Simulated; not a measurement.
A structure of cubic BaZrO3 (0 0 1) on germanium (0 0 1) (film strained to the substrate, started from cuts of the bulks and a machine-learned relaxation; slabs Ge12 and Ba2Zr3O8, which can lie off the formulas) off equilibrium:

```yaml
crystal:
  lattice:
    - [4.07294, 0.00000, -0.00281]
    - [0.00000, 4.07294, 0.00189]
    - [0.65852, -1.68356, 29.75304]
  atoms:
    - { symbol: Ge, position: [0.98424, 0.04325, 0.09676] }
    - { symbol: Ge, position: [0.49157, 0.98311, 0.05032] }
    - { symbol: Ge, position: [0.46841, 0.58330, 0.19143] }
    - { symbol: Ge, position: [0.97605, 0.56247, 0.14353] }
    - { symbol: Ge, position: [0.95220, 0.12049, 0.28745] }
    - { symbol: Ge, position: [0.45983, 0.10251, 0.23926] }
    - { symbol: Ge, position: [0.43610, 0.66007, 0.38410] }
    - { symbol: Ge, position: [0.94378, 0.64029, 0.33578] }
    - { symbol: Ge, position: [0.92222, 0.19251, 0.47964] }
    - { symbol: Ge, position: [0.42943, 0.17969, 0.43198] }
    - { symbol: Ge, position: [0.41279, 0.72188, 0.57291] }
    - { symbol: Ge, position: [0.92065, 0.71088, 0.52636] }
    - { symbol: Ba, position: [0.54221, 0.64643, 0.73759] }
    - { symbol: Zr, position: [0.05383, 0.11647, 0.66620] }
    - { symbol: O, position: [0.55082, 0.11901, 0.67501] }
    - { symbol: O, position: [0.05064, 0.61151, 0.65567] }
    - { symbol: O, position: [0.04201, 0.14669, 0.73749] }
    - { symbol: Ba, position: [0.51838, 0.70591, 0.88618] }
    - { symbol: Zr, position: [0.03019, 0.17653, 0.81171] }
    - { symbol: O, position: [0.53021, 0.17769, 0.81133] }
    - { symbol: O, position: [0.03007, 0.67636, 0.81106] }
    - { symbol: O, position: [0.01851, 0.20538, 0.88541] }
    - { symbol: Zr, position: [0.00713, 0.23400, 0.95710] }
    - { symbol: O, position: [0.50854, 0.23221, 0.94803] }
    - { symbol: O, position: [0.00531, 0.73856, 0.96694] }
```

These are PBE (plane waves to 420 eV, PAW) values and carry that method's errors. No spin–orbit coupling; the runs are not spin-polarised. Its k-point mesh 6×6×1, Fermi–Dirac width 0.05 eV.

**Question.** What forces act on the atoms (eV/Å, in the order given), and what is the pressure?

**Answer.** 
```json
[
 {"atom": "Ge1", "Fx": "0.000", "Fy": "0.097", "Fz": "0.101"},
 {"atom": "Ge2", "Fx": "-0.004", "Fy": "-0.071", "Fz": "-0.365"},
 {"atom": "Ge3", "Fx": "-0.002", "Fy": "-0.015", "Fz": "0.005"},
 {"atom": "Ge4", "Fx": "-0.002", "Fy": "-0.036", "Fz": "0.258"},
 {"atom": "Ge5", "Fx": "-0.003", "Fy": "0.009", "Fz": "0.054"},
 {"atom": "Ge6", "Fx": "0.005", "Fy": "0.002", "Fz": "0.070"},
 {"atom": "Ge7", "Fx": "0.001", "Fy": "0.016", "Fz": "-0.093"},
 {"atom": "Ge8", "Fx": "0.005", "Fy": "-0.018", "Fz": "-0.024"},
 {"atom": "Ge9", "Fx": "-0.045", "Fy": "0.014", "Fz": "-0.188"},
 {"atom": "Ge10", "Fx": "0.020", "Fy": "-0.075", "Fz": "-0.070"},
 {"atom": "Ge11", "Fx": "-0.151", "Fy": "0.237", "Fz": "0.386"},
 {"atom": "Ge12", "Fx": "0.073", "Fy": "-0.136", "Fz": "-0.048"},
 {"atom": "Ba13", "Fx": "0.007", "Fy": "-0.016", "Fz": "-0.011"},
 {"atom": "Zr14", "Fx": "0.027", "Fy": "0.028", "Fz": "0.450"},
 {"atom": "O15", "Fx": "0.079", "Fy": "0.024", "Fz": "-0.011"},
 {"atom": "O16", "Fx": "-0.010", "Fy": "-0.062", "Fz": "0.077"},
 {"atom": "O17", "Fx": "-0.003", "Fy": "-0.017", "Fz": "-0.056"},
 {"atom": "Ba18", "Fx": "0.000", "Fy": "0.000", "Fz": "-0.031"},
 {"atom": "Zr19", "Fx": "0.001", "Fy": "-0.010", "Fz": "-0.044"},
 {"atom": "O20", "Fx": "-0.001", "Fy": "-0.010", "Fz": "0.031"},
 {"atom": "O21", "Fx": "0.000", "Fy": "0.009", "Fz": "0.022"},
 {"atom": "O22", "Fx": "-0.001", "Fy": "0.001", "Fz": "0.166"},
 {"atom": "Zr23", "Fx": "0.002", "Fy": "0.049", "Fz": "-0.516"},
 {"atom": "O24", "Fx": "-0.001", "Fy": "0.011", "Fz": "-0.032"},
 {"atom": "O25", "Fx": "0.002", "Fy": "-0.031", "Fz": "-0.129"}
]
```

Pressure: 1.95 GPa.
